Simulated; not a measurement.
Starting geometry of a relaxation of a model of amorphous Ti20O39Cl2, as a machine-learned potential (CHGNet) left it. It is a model cell: composition and starting density were chosen by hand, and all elements were melted together.

```yaml
crystal:
  lattice:
    - [9.18810, 0.00000, 0.00000]
    - [0.00000, 9.18810, 0.00000]
    - [0.00000, 0.00000, 9.18810]
  atoms:
    - { symbol: Ti, position: [0.27512, 0.06789, 0.99758] }
    - { symbol: Ti, position: [0.59408, 0.55719, 0.48302] }
    - { symbol: Ti, position: [0.74725, 0.97411, 0.40195] }
    - { symbol: Ti, position: [0.99387, 0.28294, 0.36257] }
    - { symbol: Ti, position: [0.37166, 0.29509, 0.35529] }
    - { symbol: Ti, position: [0.95579, 0.69338, 0.63551] }
    - { symbol: Ti, position: [0.08666, 0.33554, 0.73750] }
    - { symbol: Ti, position: [0.24169, 0.63900, 0.35618] }
    - { symbol: Ti, position: [0.45713, 0.37304, 0.72609] }
    - { symbol: Ti, position: [0.88578, 0.63513, 0.33065] }
    - { symbol: Ti, position: [0.16638, 0.04824, 0.62371] }
    - { symbol: Ti, position: [0.86588, 0.99947, 0.80048] }
    - { symbol: Ti, position: [0.28197, 0.43947, 0.05932] }
    - { symbol: Ti, position: [0.61158, 0.47850, 0.11229] }
    - { symbol: Ti, position: [0.57389, 0.06603, 0.09891] }
    - { symbol: Ti, position: [0.84049, 0.25091, 0.00463] }
    - { symbol: Ti, position: [0.97334, 0.58102, 0.95138] }
    - { symbol: Ti, position: [0.38015, 0.97023, 0.35500] }
    - { symbol: Ti, position: [0.66493, 0.66464, 0.83851] }
    - { symbol: Ti, position: [0.52357, 0.99344, 0.69136] }
    - { symbol: O, position: [0.68174, 0.56824, 0.28920] }
    - { symbol: O, position: [0.24535, 0.61390, 0.16066] }
    - { symbol: O, position: [0.54639, 0.94654, 0.47763] }
    - { symbol: O, position: [0.95763, 0.25882, 0.15638] }
    - { symbol: O, position: [0.19633, 0.14212, 0.80220] }
    - { symbol: O, position: [0.65082, 0.26953, 0.08428] }
    - { symbol: O, position: [0.49485, 0.15387, 0.28215] }
    - { symbol: O, position: [0.79780, 0.46232, 0.96269] }
    - { symbol: O, position: [0.10196, 0.41728, 0.95242] }
    - { symbol: O, position: [0.27318, 0.23420, 0.09979] }
    - { symbol: O, position: [0.53355, 0.19703, 0.70813] }
    - { symbol: O, position: [0.45946, 0.04296, 0.91775] }
    - { symbol: O, position: [0.26671, 0.39945, 0.67885] }
    - { symbol: O, position: [0.58972, 0.65217, 0.02001] }
    - { symbol: O, position: [0.33415, 0.94740, 0.64488] }
    - { symbol: O, position: [0.95068, 0.63040, 0.14246] }
    - { symbol: O, position: [0.77776, 0.66187, 0.55269] }
    - { symbol: O, position: [0.05349, 0.22960, 0.56760] }
    - { symbol: O, position: [0.26601, 0.12059, 0.43283] }
    - { symbol: O, position: [0.92161, 0.19948, 0.81790] }
    - { symbol: O, position: [0.02104, 0.90955, 0.66059] }
    - { symbol: O, position: [0.88637, 0.43286, 0.39932] }
    - { symbol: O, position: [0.57010, 0.81625, 0.77785] }
    - { symbol: O, position: [0.85012, 0.13538, 0.38807] }
    - { symbol: O, position: [0.86022, 0.74240, 0.83965] }
    - { symbol: O, position: [0.42961, 0.64873, 0.44835] }
    - { symbol: O, position: [0.66665, 0.94130, 0.21438] }
    - { symbol: O, position: [0.75276, 0.04973, 0.96165] }
    - { symbol: O, position: [0.59238, 0.52578, 0.70094] }
    - { symbol: O, position: [0.19000, 0.39395, 0.34529] }
    - { symbol: O, position: [0.06089, 0.63913, 0.46737] }
    - { symbol: O, position: [0.23371, 0.83571, 0.36746] }
    - { symbol: O, position: [0.50001, 0.37462, 0.49216] }
    - { symbol: O, position: [0.87863, 0.83208, 0.36686] }
    - { symbol: O, position: [0.43345, 0.42648, 0.92846] }
    - { symbol: O, position: [0.74748, 0.00011, 0.64807] }
    - { symbol: O, position: [0.37464, 0.95809, 0.14878] }
    - { symbol: O, position: [0.97345, 0.50811, 0.72284] }
    - { symbol: O, position: [0.44309, 0.43437, 0.21170] }
    - { symbol: Cl, position: [0.19082, 0.69519, 0.84608] }
    - { symbol: Cl, position: [0.04973, 0.96167, 0.03546] }
```

These are PBE, scalar-relativistic without spin-orbit coupling (plane waves to 420 eV, PAW) values and carry that method's errors. Sampling: the zone centre alone; Fermi-Dirac width 0.02 eV; no spin polarisation. The cell may change its shape at fixed volume.

Neighbours within Ti-Ti 3.12 Å, Ti-O 2.48 Å, Ti-Cl 2.88 Å, O-O 1.58 Å, O-Cl 2.02 Å, Cl-Cl 2.45 Å count as bonded. Two cations that share two anions don't count as bonded, nor two that share one unless they lie closer than Ti-Ti 3.04 Å.

### Question
What does the relaxation do?

### Answer
The energy falls by 22 meV/atom in 18 steps, and the largest force component goes from 0.48 to 0.021 eV/Å. Self-consistency was reached. Stress components of up to 2.7 GPa stay. Mean coordination at one set of cut-offs (metal atoms count anions alone where O, N, F or Cl are present): Ti 5.30 to 5.35, O 2.64 to 2.64.

### Question
Which 6 atoms move most, and how (Å, apart from the cell's own change and a common shift)?

### Answer

```
atom     dx     dy     dz
----  -----  -----  -----
O45    0.06  -0.28   0.18
Ti12   0.00   0.27  -0.13
O36    0.24   0.00   0.16
O22    0.21  -0.16   0.02
Ti6    0.16  -0.05   0.21
O47   -0.11   0.03  -0.20
```
